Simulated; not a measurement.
# A computed series for CdO: alloy series

The reference is CdO in the rock salt structure (space group Fm-3m, No. 225).

```
CELL_PARAMETERS angstrom
      0.00000     2.38417     2.38417
      2.38417     0.00000     2.38417
      2.38417     2.38417     0.00000
ATOMIC_POSITIONS crystal
  O  0.00000 0.00000 0.00000
  Cd 0.50000 0.50000 0.50000
```

The other end (x = 1) is FeO in the rock salt structure (space group Fm-3m, No. 225; ferromagnetic): 10.01 Å³/atom, gap zero.

Fe replaces a fraction x of Cd; each row is one arrangement (x, atoms in the cell, starting space group or random), fully relaxed.

Computed with plane-wave PAW DFT at the PBE level (unnamed code 420 eV), no spin-orbit coupling, earlier PAW set.

```
Fe fraction x           volume per atom (Å³/atom)
----------------------  -------------------------
0                                          13.552
0.25 (Cmmm, 8 atoms)                       12.964
0.333 (P-3m1, 6 atoms)                          ?
0.75 (I4/mmm, 8 atoms)                     11.046
1                                          10.006
```

Task: Fit V(x) = (1 − x) V(0) + x V(1) − b x(1 − x) with the ends held (b = 0 is Vegard's rule) to the rows shown and predict the withheld row.

Result: Least squares on the printed values gives b = -1.21 Å³/atom, against 12.371 Å³/atom from the straight line alone (largest residual 0.073 Å³/atom); this predicts 12.639 Å³/atom, and the run gives 12.411 Å³/atom, 0.228 lower.

Each cell is one ordered arrangement of few atoms, which overstates ordering effects compared with a random alloy. No phonon test of stability was made. No Hubbard U is applied and the magnetic state is the run's own (Cd3FeO4 ferromagnetic; FeO ferromagnetic; Cd2FeO3 ferromagnetic; CdFe3O4 ferromagnetic); small cells can't hold the antiferromagnetic order that many such compounds have, so gaps and moments can be off. Spin-polarised in the final run: Cd3FeO4, FeO, Cd2FeO3 and CdFe3O4; the other runs are not. In its common phase, real FeO is an antiferromagnetic insulator at low temperature. The zero or small gap of CdO can change with the level of theory.
